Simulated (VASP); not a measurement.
# BaF2: stress against strain

BaF2 (fluorite, Fm-3m, 20.723 Å³/atom and stress up to 0.22 GPa in the relaxed cell, cube axes along x, y and z) under a strain ε along a cube axis (axis z), the other axes held. PBE in VASP (plane waves, PAW), 600 eV, 8×8×8 Γ-centred mesh, Gaussian smearing 0.05 eV; ions are relaxed, or left where forces stay under 0.02 eV/Å, within the symmetry of each cell. Stress is positive for a compressed cell.

Here s stands for strain and y for stress zz.

| strain (%) | stress zz (GPa) |
|---|---|
| -3.00 | ? |
| -1.00 | 0.65 |
| 0.00 | -0.22 |
| 0.50 | -0.65 |
| 1.00 | -1.07 |
| 1.50 | -1.48 |

Question: Using a straight line, estimate the missing y at s = -3.00 from the other rows, showing the fit.

Answer: Means: s 0.40000, y -0.554. About the means, the sum of products is -3.1570 and the sum of squares of s is 3.7000; the slope is their ratio. Least squares gives y = -0.213 - 0.8532·s. Residuals (row less fit): 0.010, -0.007, -0.010, -0.004, 0.013; standard error 0.012 (degrees of freedom: 3). The slope gives the elastic constant C11 = 85.3 ± 0.6 GPa (± standard error of the fit, which holds the terms cut off). At the withheld row, y = -0.213 - 0.8532 × (-3.0) = 2.347 GPa. The calculation gives 2.47 GPa, 0.123 GPa above the prediction (3.1 % of the range of y in the table). The row lies outside the fitted rows, so this is an extrapolation. From the scatter of the fitted rows alone, a prediction at this place has a standard error of 0.025 GPa, so the miss is 4.9 times that.

A polynomial of degree 2 through the 10 other runs of the series gives 2.47 there, so most of the miss is curvature that the fit leaves out. Rows are the converged runs of the series near zero and its far end, less any whose ions stayed unrelaxed beside relaxed ones; series whose fitted rows scatter by over a few per cent of the range, as at a crossing or softening among them, aren't shown in this form. Most that stay on the fit to the last digits aren't either.
